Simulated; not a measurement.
# Na2Te: response to strain

Base system: Na2Te in the anti-fluorite structure (space group Fm-3m, No. 225; a = 7.246 Å).

Strains are applied to the cell and any free atomic positions relax.

All numbers come from PBEsol/PAW, no spin-orbit coupling.

Notes on the quantities. energy relative to the base: free energy F.

| isotropic strain (%) | energy relative to the base (meV/atom) |
|---|---|
| -3 | 18.1 |
| -2.5 | 12.3 |
| -1.5 | ? |
| -0.5 | 0.5 |
| 0 | 0.0 |
| 0.5 | 0.4 |
| 1 | 1.7 |
| 1.5 | 3.8 |
| 3 | 14.6 |

### Question
Fit ΔE = Aε² + Bε³ (ε in %) to the rows shown and predict the withheld row.

### Answer
Least squares on the printed values gives A = 1.81 and B = -0.065 meV/atom (largest residual 0.1 meV/atom); this predicts 4.3 meV/atom, and the run gives 4.3 meV/atom, in agreement.

No phonon test of stability was made.
